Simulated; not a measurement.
The parent structure is Ge in the diamond structure (space group Fd-3m, No. 227; a = 5.673 Å). Axes: x, y, z lie along the cube axes.

All numbers come from r2SCAN, PAW, 500 eV (without spin-orbit coupling), earlier PAW set.

For the base:

| Property | Value |
|---|---|
| Valley order | Γ 0.37 eV; L along ⟨111⟩ 0.44 eV; a point along ⟨100⟩, about 0.9 Å⁻¹ from Γ 0.79 eV |
| Shortest interatomic distance | 4.642 bohr |

The change: biaxial strain +1.59 %, plane normal [111], relaxed out of plane (Cartesian); in-plane vectors clamped, the third vector and the atoms free.

Q: How does this affect the valley order?

A: The valley order (the lowest conduction-band minima on the path, energy above the VBM, named in the base's zone) changes from Γ 0.37 eV; L along ⟨111⟩ 0.44 eV; a point along ⟨100⟩, about 0.9 Å⁻¹ from Γ 0.79 eV to Γ 0.02 eV; L along [111] 0.04 eV; L along [1-11] 0.33 eV; a point along [001], about 0.9 Å⁻¹ from Γ 0.72 eV.

Q: Estimate the effect on the shortest interatomic distance.

A: The shortest interatomic distance goes up by 0.008 bohr (4.642 bohr → 4.650 bohr).

The levels and masses belong to the bands next to the band gap. Whether these cells are dynamically stable was not tested.
